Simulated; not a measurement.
## Mg in the hcp (Mg type) structure (space group P6_3/mmc, No. 194)

Space group P6₃/mmc (No. 194); a = b = 3.186 Å, c = 5.224 Å, α = β = 90.00°, γ = 120.00°

| atom | site | symmetry | x | y | z |
|---|---|---|---|---|---|
| Mg | 2d | -6m2 | 0.6667 | 0.3333 | 0.2500 |

Calculations: plane-wave PAW DFT at the PBE level (unnamed code 420 eV), no spin-orbit coupling. Settings: 17×17×9 k-points, 0.05 eV Fermi–Dirac smearing. The relaxed cell's shape still depends on the k-mesh (12×12×6 k-points give a = 3.210 Å, c = 5.145 Å), so a, c and their ratio are approximate; the volume changes little.

- Volume per atom = 22.97 Å³
- Density = 1.76 g/cm³
- Band gap = zero
- Total energy = -1923.804 eV/atom (σ→0; compares only within this code and set-up)

Stability against distortions was not tested.
